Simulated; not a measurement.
Consider this model of amorphous Ge-Sb-Te (Ge12Sb12Te30). The frame is taken from the quench, at a set temperature of 300 K (mean kinetic temperature of the stretch 305 K), run with the CHGNet potential and a short-range wall. The volume is set by the preparation, not predicted. It is a model cell: composition and starting density were chosen by hand, and all elements were melted together. Levels lie close to the Fermi energy in this frame, and no moments were tried. The stretch lasted under a few ps.

```xyz
54
Lattice="11.8978 0.0000 0.0000 0.0000 11.8978 0.0000 0.0000 0.0000 11.8978" Properties=species:S:1:pos:R:3 pbc="T T T"
Ge     4.5362     8.9870     2.5708
Ge    10.2749     3.5690     4.6333
Ge     8.1280     2.7698     8.3688
Ge    11.2466     7.5607    10.3315
Ge     7.8121     7.8640    11.0278
Ge     4.2464     9.4267     6.7434
Ge     9.0618     9.5723     7.0250
Ge     2.7761     0.1875     9.1187
Ge     2.9875     2.3418    11.7590
Ge     4.5119     0.8540     3.5726
Ge     1.4955     4.4203     7.1341
Ge     0.5382     9.1586     2.8787
Sb    10.1165     0.0165     2.5112
Sb     6.2805     0.6102    11.4860
Sb     4.3790     5.0513     4.0832
Sb     2.5000     8.5815     4.4974
Sb     2.6290     9.7633    10.8132
Sb     5.2390     5.4269     6.9780
Sb     9.8683     8.0520     1.9619
Sb    10.9844     4.4948    11.2056
Sb     5.6511     4.5141     1.0072
Sb    11.0274    10.6479     8.3157
Sb     4.1798     6.4428     9.6881
Sb     7.2949    11.3644     8.1841
Te     3.8337     7.3095     0.5623
Te     1.7299     5.6954     4.5561
Te     8.9051     7.1656     8.6819
Te     1.1614     0.6486    11.4076
Te     9.9549     6.2540     4.5781
Te    11.4438     8.4697     5.6086
Te     1.2430     0.1318     7.0981
Te     7.9115     6.0684     1.7692
Te    10.4807     1.5701     8.5989
Te    10.7800     4.6048     8.0003
Te     6.5568     2.0677     2.2487
Te     8.7282     2.0128    11.3816
Te     3.7674    11.2084     1.1862
Te     5.8721     9.3115     9.2942
Te     7.5801     3.6353     5.7744
Te     5.7003    11.7842     5.9550
Te     1.7669     4.2108    10.0721
Te     2.8623     3.5295     2.2159
Te     1.0265    11.5970     3.6429
Te     5.7277     7.5088     5.2076
Te     9.5424     1.0705     4.9937
Te    10.4982     9.9647    11.1795
Te     3.4341     2.7119     6.0492
Te     8.3983     9.7797     3.9216
Te    10.4489     2.9732     1.8794
Te     0.4153     6.6107     0.8337
Te     2.1777     8.3483     8.5405
Te     4.9635     1.8185     9.2028
Te     6.6384     4.6534     9.8403
Te     6.9606     9.9869     0.8860
```

Method: PBE-D3(BJ), scalar-relativistic without spin-orbit coupling, PAW (unnamed code default set, large-core Te) (plane waves to 420 eV). Sampling: one k-point at (1/4, 1/4, 1/4); Fermi-Dirac width 0.05 eV; no spin polarisation. One k-point is coarse where levels lie close to the Fermi energy, as here: forces can move by some tenths of an eV/Å on a denser mesh.

Q: What static pressure (without the ions' kinetic part) does the frame have on this sampling and cutoff?

A: 1.34 GPa

Q: Give the DFT forces beside those of the CHGNet potential, and the mean absolute difference of the components.

A: 
```tsv
atom	Fx	Fy	Fz	Fx CHGNet	Fy CHGNet	Fz CHGNet
Ge1	0.72	-0.10	-0.07	0.19	-0.11	0.03
Ge2	0.56	-0.15	-0.12	0.10	0.31	-0.04
Ge3	-0.85	0.03	-0.33	-0.26	0.18	-0.14
Ge4	0.91	0.04	-0.55	-0.03	-0.12	-0.12
Ge5	-0.48	-0.14	0.48	-0.18	0.09	0.15
Ge6	0.26	0.00	-0.07	0.03	0.11	0.01
Ge7	-0.58	-0.83	-0.94	-0.38	-0.51	-0.44
Ge8	0.52	-0.48	1.32	0.33	-0.12	0.62
Ge9	1.15	0.80	-0.57	0.49	0.53	-0.27
Ge10	-0.72	0.33	-0.54	-0.21	0.07	0.02
Ge11	0.52	0.04	-0.09	0.16	-0.07	-0.03
Ge12	-0.59	-0.28	-0.30	-0.25	-0.09	-0.31
Sb13	0.28	-0.23	-0.15	0.07	-0.21	-0.11
Sb14	-0.25	-0.36	0.26	-0.02	-0.12	0.11
Sb15	0.93	-0.30	0.30	0.69	-0.13	0.16
Sb16	0.18	-0.30	0.35	0.39	0.15	0.16
Sb17	-0.08	0.31	0.15	-0.07	0.38	0.38
Sb18	0.32	-0.80	0.51	0.02	-0.41	0.42
Sb19	0.59	0.48	0.37	0.09	0.14	0.26
Sb20	-0.17	0.18	0.20	-0.16	-0.02	-0.07
Sb21	-0.49	0.33	-0.51	-0.11	0.09	-0.28
Sb22	0.48	-0.29	1.07	0.23	-0.30	0.54
Sb23	0.02	-0.21	-0.46	0.11	-0.30	-0.24
Sb24	0.76	0.82	0.34	0.50	0.32	0.10
Te25	-0.03	-0.22	0.34	0.07	-0.11	0.21
Te26	-0.54	0.80	0.00	-0.57	0.10	0.28
Te27	0.00	0.17	-1.24	0.17	0.29	-0.23
Te28	-1.21	-0.59	-0.38	-0.69	-0.43	-0.17
Te29	-0.23	1.26	-0.35	-0.18	0.12	-0.14
Te30	0.17	0.19	-0.09	0.00	0.21	0.14
Te31	0.47	0.81	-1.46	0.14	0.18	-0.74
Te32	-0.35	-0.59	0.10	-0.23	-0.15	-0.21
Te33	0.54	-0.37	0.15	0.24	0.17	0.03
Te34	-0.73	0.18	-0.45	0.11	0.04	0.02
Te35	0.53	-0.37	0.33	0.02	-0.12	0.28
Te36	0.66	0.02	-0.44	0.24	0.07	-0.13
Te37	0.07	0.82	1.12	0.08	0.20	0.48
Te38	-0.89	-0.59	0.34	-0.33	-0.48	0.14
Te39	-0.21	0.00	-0.19	-0.10	0.12	0.13
Te40	-0.24	-0.20	-0.43	-0.29	-0.17	-0.42
Te41	0.56	0.01	0.14	0.29	0.02	-0.09
Te42	-0.73	-0.85	-0.15	-0.37	-0.32	-0.18
Te43	-0.35	0.68	-0.33	-0.12	0.42	-0.06
Te44	0.58	1.00	-0.02	0.36	0.45	-0.06
Te45	-0.43	-0.74	0.99	-0.20	-0.46	0.47
Te46	-0.33	0.12	0.50	-0.09	0.00	-0.01
Te47	-0.28	-0.32	0.30	-0.06	0.24	-0.07
Te48	-0.16	0.15	-0.10	0.24	0.22	-0.12
Te49	0.37	0.13	0.56	0.29	0.11	0.02
Te50	0.01	-0.07	0.25	-0.10	0.02	-0.01
Te51	-1.11	-0.98	-0.83	-0.28	-0.59	-0.70
Te52	-0.52	0.37	-0.63	-0.17	-0.04	-0.05
Te53	-0.08	0.61	0.49	-0.23	0.23	0.15
Te54	0.43	-0.35	0.81	0.04	-0.17	0.12
```
(forces in eV/Å)
Mean absolute difference 0.285 eV/Å against an r.m.s. DFT component of 0.54 eV/Å.
